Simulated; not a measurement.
## Sn: response to strain

Base system: Sn in the diamond structure (space group Fd-3m, No. 227; a = 6.656 Å; relaxed with 0.1 eV smearing). Axes: x, y, z lie along the cube axes.

Strains are applied to the cell and any free atomic positions relax.

Level of theory: Kohn–Sham DFT with the PBE functional, run with PAW and 420 eV plane waves, without spin-orbit coupling.

Candidates:
(a) uniaxial strain ε_zz = +3.00 %
(b) uniaxial strain ε_zz = +1.00 %
(c) uniaxial strain ε_zz = +1.50 %

Notes on the quantities. energy relative to the base: free energy F.

Question: Order them by energy relative to the base, lowest first.

Answer: (b) uniaxial strain ε_zz = +1.00 % (+0.6 meV/atom), (c) uniaxial strain ε_zz = +1.50 % (+1.4 meV/atom), (a) uniaxial strain ε_zz = +3.00 % (+5.5 meV/atom)

No phonon test of stability was made.
